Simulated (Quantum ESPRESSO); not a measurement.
A self-consistent single point of Ni₃OF₅ (Pmn2_1, 18 atoms in the cell) with Quantum ESPRESSO.

Level of theory: PBEsol, PSlibrary PAW (PBE) pseudopotentials (plane waves; Quantum ESPRESSO).

The change in words: lattice scaled by 1.03; ecutwfc: 55 Ry → 33 Ry; ecutrho: 330 Ry → 198 Ry. Reference geometry:
```xyz
18
Lattice="3.0939 0.0000 0.0000 0.0000 4.6957 0.0000 0.0000 0.0000 14.0870" Properties=species:S:1:pos:R:3 pbc="T T T"
Ni     0.0000     3.5840     0.0380
Ni     1.5469     1.1117     7.0815
Ni     0.0000     3.4685     4.7034
Ni     1.5469     1.2272    11.7469
Ni     0.0000     3.5932     9.3363
Ni     1.5469     1.1025     2.2928
O      1.5469     4.4539     8.4619
O      0.0000     0.2418     1.4184
F      1.5469     4.4262     3.7948
F      0.0000     0.2695    10.8383
F      1.5469     4.4558    13.1462
F      0.0000     0.2399     6.1026
F      0.0000     2.0744     3.2438
F      1.5469     2.6213    10.2873
F      0.0000     2.0973     7.9614
F      1.5469     2.5984     0.9179
F      0.0000     2.1308    12.7055
F      1.5469     2.5649     5.6620
```
Moments meant for the start (each program seeds them in its own way; μB, in the order of the atoms Ni Ni Ni Ni Ni Ni O O F F F F F F F F F F): 2.0 2.0 2.0 2.0 2.0 2.0 0.0 0.0 0.0 0.0 0.0 0.0 0.0 0.0 0.0 0.0 0.0 0.0.

Reference input (self-consistent single point, DFT, PBEsol, plane waves, PSlibrary PAW (PBE) pseudopotentials): ecutwfc = 55 Ry; ecutrho = 330 Ry; occupations = smearing; smearing = fermi-dirac; degauss = 0.000734986 Ry; nspin = 2; input_dft = pbesol; K_POINTS = automatic 5 3 1 0 0 0; conv_thr = 1e-10 Ry; mixing_beta = 0.3. This run's input differs from it in these lines:

```diff
@@ -10,9 +10,9 @@
  ibrav = 8
- A = 3.09386000
- B = 4.69570000
- C = 14.08703000
+ A = 3.18667600
+ B = 4.83657100
+ C = 14.50964100
  nat = 18
  ntyp = 3
- ecutwfc = 55
- ecutrho = 330
+ ecutwfc = 33
+ ecutrho = 198
  occupations = 'smearing'
```

The program printed (abridged):

```
     Self-consistent Calculation

     iteration #  1     ecut=    33.00 Ry     beta= 0.30

     total energy              =   -1768.14247019 Ry
     estimated scf accuracy    <       1.91359282 Ry

     total magnetization       =    13.86 Bohr mag/cell
     absolute magnetization    =    13.86 Bohr mag/cell

     iteration #  2     ecut=    33.00 Ry     beta= 0.30

     total energy              =   -1767.67382338 Ry
     estimated scf accuracy    <       9.12840036 Ry

     total magnetization       =     5.98 Bohr mag/cell
     absolute magnetization    =     6.13 Bohr mag/cell

     iteration #  3     ecut=    33.00 Ry     beta= 0.30

   [... lines left out ...]
     atom   8 (R=0.258)  charge=  5.2417  magn=  0.7645
     atom   9 (R=0.269)  charge=  6.5940  magn=  0.1474
     atom  10 (R=0.269)  charge=  6.5940  magn=  0.1474
     atom  11 (R=0.269)  charge=  6.5967  magn=  0.1515
     atom  12 (R=0.269)  charge=  6.5967  magn=  0.1515
     atom  13 (R=0.269)  charge=  6.5950  magn=  0.1349
     atom  14 (R=0.269)  charge=  6.5950  magn=  0.1349
     atom  15 (R=0.269)  charge=  6.5937  magn=  0.1643
     atom  16 (R=0.269)  charge=  6.5937  magn=  0.1643
     atom  17 (R=0.269)  charge=  6.5971  magn=  0.1322
     atom  18 (R=0.269)  charge=  6.5971  magn=  0.1322
     End of self-consistent calculation

     the Fermi energy is     4.0847 ev

!    total energy              =   -1768.67324183 Ry
     estimated scf accuracy    <          3.4E-11 Ry
     smearing contrib. (-TS)   =      -0.00000000 Ry
     internal energy E=F+TS    =   -1768.67324183 Ry

     total magnetization       =    14.00 Bohr mag/cell
     absolute magnetization    =    14.12 Bohr mag/cell

     convergence has been achieved in  24 iterations

     Forces acting on atoms (cartesian axes, Ry/au):

     atom    1 type  1   force =     0.00000000    0.02715639    0.03287750
     atom    2 type  1   force =     0.00000000   -0.02715639    0.03287750
     atom    3 type  1   force =     0.00000000    0.00151019   -0.00371253
     atom    4 type  1   force =     0.00000000   -0.00151019   -0.00371253
   [... lines left out ...]

     Total force =     0.097293     Total SCF correction =     0.000004

          total   stress  (Ry/bohr**3)                   (kbar)     P=     -338.41
  -0.00239835   0.00000000   0.00000000         -352.81        0.00        0.00
   0.00000000  -0.00224710   0.00000000            0.00     -330.56        0.00
   0.00000000   0.00000000  -0.00225592            0.00        0.00     -331.86

   JOB DONE.
```

The run converged in 24 iterations. Against the reference run the free energy rises by 304 meV/atom, the pressure goes from -7.96 to -33.84 GPa, the largest force goes from 1.350 to 1.214 eV/Å, the gap on the mesh goes from 0.159 to 0.331 eV and the size of the net moment stays at 0.78 μB/atom. These differences mix the expansion with the basis-set error of the low 33 Ry cutoff, which raises the energy and adds a spurious (Pulay) stress, so they are not the physical response to the strain alone.

The starting cell comes from a database of computed structures (which also holds hypothetical and non-ambient phases and stackings), without a prior relaxation at this level. For this run, on top of that: lattice scaled by 1.03. The magnetic order is the one reached from the typed start; others were not searched systematically. Forces in this geometry exceed 1 eV/Å.

Cost on one core of a shared machine: roughly 5 min.
